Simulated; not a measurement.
Consider a (001) superlattice of 1 layers of MgO and 11 of TiN (both in the rock salt type), in-plane lattice that of MgO; the cell holds Mg1O1Ti11N11.

Calculation: PBE (plane waves to 420 eV, PAW). Spin–orbit coupling is left out; the runs are not spin-polarised. Its k-point mesh 12×12×2, Fermi–Dirac width 0.05 eV.

### Question
Predict its period.

### Answer
period: 25.60 Å
in-plane lattice vector: 3.008 Å
